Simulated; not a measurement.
**PBE against PBEsol: MoN**

Base system: MoN in the rock salt structure (space group Fm-3m, No. 225; a = 4.3357 Å; a model cell, its experimental status unchecked).

(Cell as relaxed with PBE.)

Levels (PAW): PBE (420 eV, no spin-orbit coupling); PBEsol (420 eV, without spin-orbit coupling).

Each level relaxes its own structure.

```tsv
quantity	PBE	PBEsol
volume per atom	10.19 Å³	…
lattice parameter a	4.336 Å	…
band gap	zero	…
```

### Question
Given the PBE results, estimate those of PBEsol.

### Answer

- volume per atom, PBEsol: 9.89 Å³
- lattice parameter a, PBEsol: 4.293 Å
- band gap, PBEsol: zero

PBE's volume per atom lies 0.30 Å³ above PBEsol's (3.0 %); PBE's lattice parameter a lies 0.043 Å above PBEsol's (1.0 %); the two agree on the band gap. Neither level is exact; PBEsol is the comparison here, not a measurement.

Whether these cells are dynamically stable was not tested. The final runs are not spin-polarised. An odd electron count without spin: MoN.
